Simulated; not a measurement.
Consider LiF in the rock salt structure (space group Fm-3m, No. 225; a = 4.068 Å). Axes: x, y, z lie along the cube axes.

Calculations: PBE (plane waves to 420 eV, PAW, no SOC).

Strains are applied to the cell and any free atomic positions relax; under biaxial strain the out-of-plane vector relaxes too; under stress the whole cell relaxes.

One change was made to it. Results:

```
quantity                base        after
---------------  -----------  -----------
volume per atom      8.41 Å³      8.45 Å³
gap character    direct at Γ  direct at Γ
band gap             8.83 eV      8.79 eV
```

Problem. Which change produced these results?
A) biaxial strain +0.40 %, plane normal [001], relaxed out of plane
B) uniaxial stress, 2 GPa compression along x
C) biaxial strain −2.81 %, plane normal [110], relaxed out of plane
D) isotropic strain +1.34 %
E) biaxial strain +0.58 %, plane normal [110], relaxed out of plane

Solution. A, biaxial strain +0.40 %, plane normal [001], relaxed out of plane. For comparison, the band gap in the other runs: biaxial strain −2.81 %, plane normal [110], relaxed out of plane gives 9.06 eV; uniaxial stress, 2 GPa compression along x gives 8.87 eV; isotropic strain +1.34 % gives 8.50 eV; biaxial strain +0.58 %, plane normal [110], relaxed out of plane gives 8.73 eV.

A biaxial case was relaxed in a doubled cell and then solved in the primitive one. Stability under load was not tested beyond the relaxation. Labels are those of the standard path for the cell's own space group.

The program is a code for electronic structure.
